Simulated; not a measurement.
Base system: CdTe in the zinc blende structure (space group F-43m, No. 216; a = 6.6180 Å).

Structures relaxed with Kohn–Sham DFT with the PBE functional, run with PAW and 420 eV plane waves, no spin-orbit coupling.

Base:

Simulated powder pattern, Co Kα, λ = 1.79026 Å (kinematic, ideal powder, no thermal factors, no anomalous dispersion; the 14 strongest lines at most, above 2 %, up to 2θ = 90°):

```json
[
 {"2θ (°)": "27.10", "I/Imax (%)": "100", "hkl": "(111)"},
 {"2θ (°)": "44.98", "I/Imax (%)": "77", "hkl": "(220)"},
 {"2θ (°)": "53.31", "I/Imax (%)": "47", "hkl": "(311)"},
 {"2θ (°)": "65.51", "I/Imax (%)": "13", "hkl": "(400)"},
 {"2θ (°)": "72.25", "I/Imax (%)": "19", "hkl": "(331)"},
 {"2θ (°)": "83.00", "I/Imax (%)": "27", "hkl": "(422)"},
 {"2θ (°)": "89.31", "I/Imax (%)": "16", "hkl": "(333)"}
]
```

After one change:

Simulated powder pattern, Co Kα, λ = 1.79026 Å (kinematic, ideal powder, no thermal factors, no anomalous dispersion; the 14 strongest lines at most, above 2 %, up to 2θ = 90°):

```json
[
 {"2θ (°)": "27.71", "I/Imax (%)": "98"},
 {"2θ (°)": "27.76", "I/Imax (%)": "100"},
 {"2θ (°)": "46.05", "I/Imax (%)": "98"},
 {"2θ (°)": "46.08", "I/Imax (%)": "25"},
 {"2θ (°)": "46.21", "I/Imax (%)": "25"},
 {"2θ (°)": "54.50", "I/Imax (%)": "15"},
 {"2θ (°)": "54.53", "I/Imax (%)": "14"},
 {"2θ (°)": "54.65", "I/Imax (%)": "30"},
 {"2θ (°)": "54.73", "I/Imax (%)": "30"},
 {"2θ (°)": "67.32", "I/Imax (%)": "16"},
 {"2θ (°)": "74.11", "I/Imax (%)": "11"},
 {"2θ (°)": "74.18", "I/Imax (%)": "18"},
 {"2θ (°)": "85.34", "I/Imax (%)": "16"},
 {"2θ (°)": "85.52", "I/Imax (%)": "17"}
]
```

Q: What was done to the base?
(A) x(Zn) = 0.5, 8 atoms, Pmn2_1
(B) x(Zn) = 0.333, 6 atoms, P3m1
(C) x(Zn) = 0.25, 8 atoms, I-42m
(D) x(Zn) = 0.333, 6 atoms, Imm2

A: D, x(Zn) = 0.333, 6 atoms, Imm2. Its volume per atom is 33.84 Å³ against 36.23 Å³, and its space group is Imm2 (No. 44).

These are small ordered cells, not random alloys; other orderings at the same x differ. Stability against distortions was not tested.
